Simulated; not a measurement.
A working input for Ta (Im-3m, 1 atom in the cell) (DFT, LDA (PW92), plane waves, PAW files made with PBE):

Input:
```yaml
crystal:
  lattice:
    - [-1.66403200, 1.66403200, 1.66403200]
    - [1.66403200, -1.66403200, 1.66403200]
    - [1.66403200, 1.66403200, -1.66403200]
  atoms:
    - { symbol: Ta, position: [0.00000000, 0.00000000, 0.00000000] }
kpoints:
  mp_grid: { grid: [18, 18, 18], shift: [0.5, 0.5, 0.5] }
hamiltonian:
  xc: lda
  pseudopotentials: { paw: { folder: ./paw }, kind: paw }
scf:
  occupations: { method: gaussian, width: 0.1 eV }
output:
  forces: true
  eigenvalues: true
  stress: true
```

The run converged in 6 iterations: free energy E − TS (on the zero of these files) -9683.3129 eV; Fermi level (on the code's own zero) 17.65 eV; pressure -12.94 GPa. Each of these slips is then made, one at a time:

(1)
```diff
+  max_iter: 2
```

(2)
```diff
-    - { symbol: Ta, position: [0.00000000, 0.00000000, 0.00000000] }
+    - { symbol: Ta., position: [0.00000000, 0.00000000, 0.00000000] }
```

(3)
```diff
-    - [-1.66403200, 1.66403200, 1.66403200]
-    - [1.66403200, -1.66403200, 1.66403200]
-    - [1.66403200, 1.66403200, -1.66403200]
+    - [-0.88056800, 0.88056800, 0.88056800]
+    - [0.88056800, -0.88056800, 0.88056800]
+    - [0.88056800, 0.88056800, -0.88056800]
```

**Question.** How does each altered input end?

**Answer.** 
(1) An iteration limit that is too low. The run ended unconverged after 2 iterations.
```
did not converge after 2 iterations: dr2 = 1.86e-2 (threshold 1.00e-7), under the density mixer `msr1`, which `scf.mixing.algorithm: auto` chose by the deck's other keys (type `scf.mixing.algorithm: msr1` to keep it); raise `scf.max_iter`, which need not help a stalled SCF, or adjust the mixing (`scf.mixing`) or, under a smearing, its width (`scf.o [...]
```

(2) A mistyped element symbol. The program stopped before any SCF iteration.
```
Error: YAML parse error: error: line 7 column 17: `Ta.` is not an element symbol (H … Og, case-exact)
 --> <input>:7:17
  |
5 |     - [1.66403200, 1.66403200, -1.66403200]
6 |   atoms:
7 |     - { symbol: Ta., position: [0.00000000, 0.00000000, 0.00000000] }
  |                 ^ `Ta.` is not an element symbol (H … Og, case-exact)
8 | kpoints:
9 |  [...]
```

(3) Cell lengths in the wrong unit (bohr against Å). The run converged in 6 iterations without an error; against the sound input the free energy goes up by 179 eV/atom and the pressure goes from -12.94 to 23050 GPa. Atoms this close are far outside the range that frozen-core PAW files are made for, so these two figures are signs of a wrong cell, not properties of compressed Ta.

The starting cell comes from a database of computed structures (which also holds hypothetical and non-ambient phases and stackings), without a prior relaxation at this level. Its lattice was rescaled by a random factor within 2.5 % of one. Spin polarisation is off. In the base run, with a pressure of about -13 GPa the cell is away from its equilibrium volume at this level. The program's pressure includes its estimate of the finite-basis (Pulay) stress.

Left out of this page: 4 runs of the series outside the window shown, repeating another row's setting, or not comparable.
